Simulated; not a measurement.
The reference is Zn in the hcp (Mg type) structure (space group P6_3/mmc, No. 194; a = 2.613 Å, c = 4.781 Å; relaxed with 0.1 eV smearing). Axes: x lies along a and z along c of the hexagonal cell.

Computed with DFT with PBEsol, PAW potentials and a 420 eV plane-wave cutoff, no spin-orbit coupling.

Now apply this change: the cell is compressed by 1.00 % along x with no lateral relaxation; the atoms relax in the strained cell.

Problem. Predict the stress tensor and what it implies for the stiffness.

Solution. Stress of the strained cell less that of the base (GPa, compression positive):
```
    2.2     0.0     0.0
    0.0     0.5     0.0
    0.0     0.0     0.6
```

Then −Δσ_ii/ε with ε = -0.0100 gives relaxed-ion elastic constants: C11 ≈ 223 GPa, C12 ≈ 50 GPa and C13 ≈ 57 GPa.

Whether these cells are dynamically stable was not tested.
